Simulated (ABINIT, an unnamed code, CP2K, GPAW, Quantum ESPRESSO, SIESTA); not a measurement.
**One structure in several programs: AuAl₂ (P1, 3 atoms in the cell)**

Self-consistent single point, at a second geometry (lattice scaled by 0.98). First geometry:

```
AuAl2
1.0
    0.00000     3.00000     3.00000
    3.00000     0.00000     3.00000
    3.00000     3.00000     0.00000
Al Au
2 1
Direct
  0.25701   0.24589   0.24321
  0.75180   0.74539   0.75208
  0.99119   0.00872   0.00470
```

Shared settings, as the unnamed code writes them: kpoints.mp_grid.grid = 8 8 8; scf.occupations.method = gaussian; scf.occupations.width = 0.0073 Ry. Potentials and cutoffs stand in the table.

```json
[
 {"code": "SIESTA", "model": "GGA PBE, numerical atomic orbitals DZP, PseudoDojo PBE standard norm-conserving potentials (rewritten from UPF to PSML)", "ΔF from the first geometry (meV/atom)": "51.3", "pressure (GPa)": "12.20", "largest force (eV/Å)": "0.729", "cutoff": "grid 400 Ry"},
 {"code": "ABINIT", "model": "PBE, norm-conserving pseudopotentials (PseudoDojo nc-sr-05 PBE standard)", "ΔF from the first geometry (meV/atom)": "47.8", "pressure (GPa)": "11.65", "largest force (eV/Å)": "0.680", "cutoff": "38 Ha"},
 {"code": "unnamed code", "model": "PBE, PAW files", "ΔF from the first geometry (meV/atom)": "48.8", "pressure (GPa)": "11.78", "largest force (eV/Å)": "0.673", "cutoff": "30.9 Ry"},
 {"code": "Quantum ESPRESSO", "model": "PBE, GBRV 1.5 ultrasoft (PBE) pseudopotentials", "ΔF from the first geometry (meV/atom)": "48.4", "pressure (GPa)": "11.71", "largest force (eV/Å)": "0.675", "cutoff": "40 Ry"},
 {"code": "GPAW", "model": "PBE, GPAW PAW datasets PBE (gpaw-data 1.0.1)", "ΔF from the first geometry (meV/atom)": "52.3", "pressure (GPa)": "12.40", "largest force (eV/Å)": "0.696", "cutoff": "600 eV"},
 {"code": "CP2K", "model": "PBE, GPW, DZVP-MOLOPT-SR-GTH basis, GTH-PBE potentials (GTH_POTENTIALS)", "ΔF from the first geometry (meV/atom)": "58.9", "pressure (GPa)": "13.43", "largest force (eV/Å)": "0.702", "cutoff": "grid 500 Ry"}
]
```

Size of the force on each atom (eV/Å): Sizes of forces hide their directions.

```
code                Al1    Al2    Au3
----------------  -----  -----  -----
SIESTA            0.477  0.299  0.729
ABINIT            0.445  0.280  0.680
unnamed           0.441  0.277  0.673
Quantum ESPRESSO  0.441  0.278  0.675
GPAW              0.455  0.287  0.696
CP2K              0.455  0.290  0.702
```

On the unnamed code's run: spin-orbit coupling is off.

The spread over the programs that give each value: ΔF from the first geometry within 11.1 meV/atom; pressure within 1.78 GPa; largest force within 0.056 eV/Å.

SIESTA and CP2K use small atom-centred bases, whose incompleteness enters pressures, forces and empty levels differently from a plane-wave cutoff. The unnamed code's pressure is given at a fixed set of plane waves, as the other plane-wave codes print theirs; with its correction for the finite basis it is 11.82 GPa. In the pressure, CP2K (by 1.68) lies more than 1 GPa from the median of the plane-wave programs.

The starting cell has typed, rounded lattice constants, without a prior relaxation at this level. Its atoms were displaced at random from the sites of space group no. 225. For this run, on top of that: lattice scaled by 0.98.

Keys are those of the unnamed code.
